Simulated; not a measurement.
Band offsets of AlAs less GaAs at a (10-10) junction, both in the wurtzite type (GaAs and AlAs held in this type, which need not be the stable form) on the lattice of GaAs, plain interfaces, from a 5/3 superlattice relaxed at PBE. Every level ran on that geometry; hybrids on coarser meshes.

Values marked by level come from PBE (plane waves to 420 eV, PAW); HSE06 (plane waves to 420 eV, PAW); HSE06 with spin-orbit coupling (plane waves to 420 eV, PAW). Geometries and values that name no level are of the first. Values not marked SOC have no spin–orbit coupling; PBE gaps are too small against experiment. Its k-point mesh 8×5×1, Fermi–Dirac width 0.01 eV. HSE06 ran on meshes of its own (5×3×3, 4×3×1, 4×3×3); its edges and gaps are taken over the mesh and over extra points off it, mostly where PBE has its edges.

| level | valence offset (eV) | conduction offset (eV) | alignment |
|---|---|---|---|
| PBE | -0.41 | – | – |
| HSE06 edges, PBE line-up | ? | ? | ? |
| HSE06 | ? | ? | – |
| HSE06+SOC | ? | ? | ? |

Problem. What belongs in the gaps?

Solution. 
- HSE06 edges, PBE line-up, valence offset (eV): -0.46
- HSE06 edges, PBE line-up, conduction offset (eV): +0.85
- HSE06 edges, PBE line-up, alignment: type I
- HSE06, valence offset (eV): -0.47
- HSE06, conduction offset (eV): +0.84
- HSE06+SOC, valence offset (eV): -0.49
- HSE06+SOC, conduction offset (eV): +0.84
- HSE06+SOC, alignment: type I

Against the last row, PBE's valence offset differs by +0.08 eV (PBE less that row).
